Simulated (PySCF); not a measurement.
PySCF 2.14.0, PBE/def2-svp, df: Ga(Cl)2(Me)(HNMe2) (CNC.[CH3][Ga]([Cl])[Cl]), 17 atoms. The geometry is a generated start, not checked to be a minimum at this level.

```
Property                      Result
-------------------  ---------------
task                          energy
method                           pbe
basis                       def2-svp
two-electron scheme  density fitting
mol.max_memory               3000 MB
mf.max_cycle                     100
mf.init_guess        minao (default)
mf.DIIS              CDIIS (default)
mf.conv_tol          1e-09 (default)
mf.grids.level           3 (default)
basis functions                  174
grid points                   213000
```

```xyz
17

Ga     1.1988     0.9383     0.2836
Cl     2.8697     0.3107    -0.8516
Cl     1.3642     0.5715     2.3578
C      0.2190     2.5858    -0.4070
H     -0.7052     2.7904     0.1338
H     -0.0086     2.4725    -1.4684
H      0.8620     3.4619    -0.3060
C     -1.3915    -0.7752     0.7483
N     -0.3371    -0.6863    -0.2557
C      0.2842    -1.9870    -0.4961
H     -2.1722    -1.4849     0.4542
H     -0.9522    -1.0992     1.6922
H     -1.8358     0.2097     0.8981
H     -0.7563    -0.3678    -1.1303
H     -0.4600    -2.7468    -0.7568
H      0.8111    -2.2966     0.4075
H      1.0097    -1.8971    -1.3037
```

One run each on 2 threads, 1 BLAS thread. Values of diis_space tried: 3, 5, 8 (default), 12, 20.

How does the count of Fock builds change with diis_space, and where is it least?

Fewest Fock builds, within one of each other: 5 with 14, 8 (default) with 13, 12 with 13, 20 with 13. The count rises to 22 at 3. All converge to one solution.

```tsv
diis_space	Fock builds	end
3	22	same solution
5	14	same solution
8 (default)	13	same solution
12	13	same solution
20	13	same solution
```
